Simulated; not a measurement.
A calculation on TaS2 (R3m, No. 160, 3 atoms in the cell; start mp-10014; a measured phase of this formula has another space group) returned lattice constant a 3.341 Å, lattice parameter c 20.937 Å, equilibrium volume per atom 22.49 Å³/atom.

Which level of theory produced these numbers?
(A) PBEsol
(B) PBE
(C) PBE-D3(BJ)
(D) PBE-D4

B, PBE

The others give: PBE-D3(BJ) 3.301 Å, 17.873 Å, 18.74 Å³/atom; PBEsol 3.294 Å, 18.435 Å, 19.24 Å³/atom; PBE-D4 3.311 Å, 18.197 Å, 19.20 Å³/atom.

Unless a cell is named, each level is at its own relaxed cell (PBE 22.49, PBE-D3(BJ) 18.74, PBE-D4 19.20, PBEsol 19.24 Å³/atom).

Caveats: the relaxation could not lower the start's symmetry, so the cell can be a saddle point above a distorted one (PBE-D3(BJ), PBEsol, PBE-D4, PBE). The program's density-functional and Hartree–Fock values are scalar-relativistic unless marked +SOC, with PAW data made under PBE.

A start named mp-… is a Materials Project structure, which need not be a measured phase.
